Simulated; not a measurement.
The structure below was relaxed with PBEsol, no SOC, earlier PAW set, at pressure 9 GPa.

```
PbTiO3
1.0
    3.86394     0.00000     0.00000
    0.00000     3.86394     0.00000
    0.00000     0.00000     3.86394
Pb Ti O
1 1 3
Cartesian
  0.00000   0.00000   0.00000
  1.93197   1.93197   1.93197
  0.00000   1.93197   1.93197
  1.93197   1.93197   0.00000
  1.93197   0.00000   1.93197
```

Problem. Find the space group and the Wyckoff positions.

Solution. Space group Pm-3m (No. 221); a = b = c = 3.8639 Å, α = β = γ = 90.00°

```json
[
 {"atom": "Pb", "site": "1a", "symmetry": "m-3m", "x": "0.0000", "y": "0.0000", "z": "0.0000"},
 {"atom": "Ti", "site": "1b", "symmetry": "m-3m", "x": "0.5000", "y": "0.5000", "z": "0.5000"},
 {"atom": "O", "site": "3c", "symmetry": "4/mm.m", "x": "0.0000", "y": "0.5000", "z": "0.5000"}
]
```

Problem. Describe the coordination.

Solution. The crystal has 5 atoms in its conventional cell. Cell: a = b = c = 3.864 Å, α = β = γ = 90.00°. Pb sees 12 O at 2.732 Å (cuboctahedral). Ti is surrounded by 6 O at 1.932 Å (octahedral). O is coordinated by 2 Ti at 1.932 Å and 4 Pb at 2.732 Å (octahedral). (Neighbours: up to the widest gap in distance over summed covalent radii, below 1.35, at either atom; cation-cation and far metal-metal contacts left out.)

With Pb present, leaving out spin-orbit coupling can change the band edges. Load acts through the strain it causes; cell and atoms are relaxed under it. Whether these cells are dynamically stable was not tested. Competing high-pressure phases were not computed. The final runs are not spin-polarised. The cell was made from PbTiO3 in the cubic perovskite structure (space group Pm-3m, No. 221) by this change: pressure 9 GPa. Many cubic perovskites are stable only at high temperature; tilts and polar distortions were not tested. This is not the structure that PbTiO3 has at room temperature and ambient pressure.
